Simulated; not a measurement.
A dielectric-response calculation of TlGeCl3 (Cm, 5 atoms in the cell) with the program.

Method: LDA (PW92), default PAW files made with PBE (plane waves).

```
CELL_PARAMETERS angstrom
      3.77602    -3.72119     0.00000
      3.77602     3.72119     0.00000
     -0.10040     0.00000     5.29437
ATOMIC_POSITIONS crystal
  Tl 0.98909 0.98909 0.99098
  Ge 0.48050 0.48050 0.53254
  Cl 0.02002 0.49696 0.52311
  Cl 0.49696 0.02002 0.52311
  Cl 0.50313 0.50313 0.99439
```

Reference input (self-consistent single point, DFT, LDA (PW92), plane waves, default PAW files made with PBE): basis.ecutwfc = 420 eV; kpoints.mp_grid.grid = 5 5 5; hamiltonian.xc = lda; hamiltonian.pseudopotentials = {kind: paw} (the program's default PAW files); scf.occupations.method = fixed. This run's input differs from it in these lines:

Input:
```diff
@@ -15,3 +15,3 @@
 kpoints:
-  mp_grid: { grid: [5, 5, 5] }
+  mp_grid: { grid: [6, 6, 6], shift: [0.5, 0.5, 0.5] }
 hamiltonian:
@@ -21,6 +21,4 @@
   occupations: { method: fixed }
-output:
-  forces: true
-  eigenvalues: true
-  stress: true
+dielectric:
+  field_mesh: kpoints
```

Output, abridged:

```
SCF iter   1: F=—  HF=-18498.366381 eV  |F-HF|=—  |Δ(HF+E_count)|=         —  Δρ=5.55e-3  dr2=5.30e-2  ethr=1.77e-3  ⟨swp⟩=4.6  Hψ=11506  notcnv=0  defer=189
all-band conjugate gradients solve this SCF's bands
preconditioner: auto → Resta (q_TF=auto, 2.259 Å⁻¹)
SCF iter   2: F=—  HF=-18498.347796 eV  |F-HF|=—  |Δ(HF+E_count)|=   1.86e-2  Δρ=2.71e-3  dr2=9.26e-3  ethr=1.10e-4  ⟨swp⟩=2.7  Hψ=5929  notcnv=0  defer=324
   [... lines left out ...]
SCF iter   7: F=—  HF=-18498.345034 eV  |F-HF|=—  |Δ(HF+E_count)|=   3.15e-6  Δρ=3.40e-6  dr2=3.84e-8  ethr=1.32e-9  ⟨swp⟩=2.0  Hψ=4405  notcnv=0  defer=108
SCF iter   8: F=—  HF=-18498.345034 eV  |F-HF|=—  |Δ(HF+E_count)|=   1.63e-9  Δρ=1.10e-6  dr2=2.55e-9  ethr=8.01e-11  ⟨swp⟩=2.0  Hψ=4264  notcnv=0  defer=108
SCF iter   9: F=—  HF=-18498.345034 eV  |F-HF|=—  |Δ(HF+E_count)|=  1.42e-10  Δρ=2.83e-7  dr2=1.66e-10  ethr=5.31e-12  ⟨swp⟩=2.0  Hψ=5616  notcnv=0  defer=108
SCF iter  10: F=-18498.345034 eV  HF=-18498.345034 eV  |F-HF|=1.82e-11  |Δ(HF+E_count)|=  3.64e-11  Δρ=1.12e-7  dr2=2.50e-11  ethr=1.00e-12  ⟨swp⟩=9.1  Hψ=11206  notcnv=0
SCF 1 converged in 10 iterations: F = -18498.345034 eV  dr2 = 2.50e-11
DFPT response loops at Γ: preconditioner auto → Resta (q_TF=auto, 2.259 Å⁻¹)  ε∞=5.4 (no band partly filled) …
   [... lines left out ...]
WARN: field response: the 6×6×6 k-mesh looks too coarse for the field response at k = (0.4167, -0.4167, 0.4167), direct gap 2.071 eV …
Free energy (F): -18498.345034 eV
Fermi energy:    3.769245 eV
   [... lines left out ...]
        -1.49438   -2.39502    0.05228
        -0.04570   -0.00775   -0.85629
    site 4:
        -0.88201    0.00000   -0.09052
        -0.00000   -0.91857    0.00000
         0.00270    0.00000   -3.79749
  Z* charge neutrality: 1.110e-5 e pre-enforcement
  k-mesh period / interband length: 31.8 Å / 2.79 Å = 11.38 at k = (0.4167, -0.4167, 0.4167), direct gap 2.071 eV — UNDER 14: by this measure the k-mesh is too coarse for the response
```

The run converged in 10 iterations. 

Summary of the result:
- Free energy E − TS (on the zero of these files): -18498.3450 eV
- Top of the valence band (on the code's own zero): 3.77 eV
- Gap on the k-point mesh: 2.07 eV
- ε∞ at this k-point mesh, which may be far from converged in small-gap cells (xx, yy, zz): 5.36, 5.43, 5.38
- Born charges at this mesh (mean of the diagonal, e): Tl 1.75, Ge 3.83, Cl -1.86, Cl -1.86, Cl -1.87

The starting cell comes from a database of computed structures (which also holds hypothetical and non-ambient phases and stackings), without a prior relaxation at this level. Its lattice was rescaled by up to half a per cent. Spin-orbit coupling is off. The band edges lie near the zone corner, not at Γ. The shifted mesh does not hold the corner itself, so the gap read on it is an upper bound.

Cost on one core of a shared machine: roughly 8 min.
